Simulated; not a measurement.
Mg interstitial in metastable polar orthorhombic HfO2 (the name describes the start): one set of geometries, relaxed with PBE, evaluated (PAW, plane waves to 420 eV, 500 eV under r2SCAN) with PBE, r2SCAN.

Set-up: 96-site cell; 2×2×2 shifted k-points; start: void with 3O nearest, no. 1; charged states image-corrected; no spin–orbit coupling; not converged in cell size; relaxed from one start, so a lower configuration may exist; flagged in the runs: a host whose relaxation on this sampling wasn't shown to rest, a strain field that reaches the edge of the cell.

```csv
quantity,PBE,r2SCAN
host gap (eV),4.36,(withheld)
"ε(+2/+1) above the VBM (eV), not thermodynamic with PBE",3.87,(withheld)
"ε(+1/0) above the VBM (eV), not thermodynamic with PBE",3.63,(withheld)
largest moment on one atom at charge +1 (μB),0.13,(withheld)
neutral formation energy against hcp Mg (eV),4.36,(withheld)
```

Question: Given the lower rungs, what does r2SCAN give?

Answer: 
- host gap (eV), r2SCAN: 4.88
- ε(+2/+1) above the VBM (eV), not thermodynamic with PBE, r2SCAN: 4.23
- ε(+1/0) above the VBM (eV), not thermodynamic with PBE, r2SCAN: 4.12
- largest moment on one atom at charge +1 (μB), r2SCAN: 0.15
- neutral formation energy against hcp Mg (eV), r2SCAN: 4.01

The program is a code for electronic structure.
